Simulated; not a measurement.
A Al slab with (111) faces (10 atoms a cell, 10 planes), at the in-plane lattice given

Level of theory: PBE with D3(BJ) dispersion (plane waves to 420 eV, PAW).

Slab: 10 atoms; k 12x12x1, smearing 0.1 eV, dipole-corrected; all atoms relaxed at fixed cell from the evenly spaced planes of ideal cubic fcc at this in-plane lattice (the inner planes close up too, so the energy released isn't from the surfaces alone); symmetry of the start imposed; no spin, no spin-orbit, no U.

End structure:

```xyz
10
Lattice="2.8567 0.0000 0.0000 1.4284 2.4740 0.0000 0.0000 0.0000 38.0000" Properties=species:S:1:pos:R:3 pbc="T T T"
Al     0.0000     0.0000     8.2509
Al     1.4284     0.8247    10.5583
Al     2.8567     1.6493    12.8246
Al     0.0000     0.0000    15.0931
Al     1.4284     0.8247    17.3643
Al     2.8567     1.6493    19.6281
Al     0.0000     0.0000    21.8993
Al     1.4284     0.8247    24.1679
Al     2.8567     1.6493    26.4341
Al     0.0000     0.0000    28.7415
```

```json
{
 "work_function_of_the_top_face": "4.04 eV",
 "energy_released_by_relaxation": "0.045 eV",
 "cost": "very roughly 120 core-seconds"
}
```
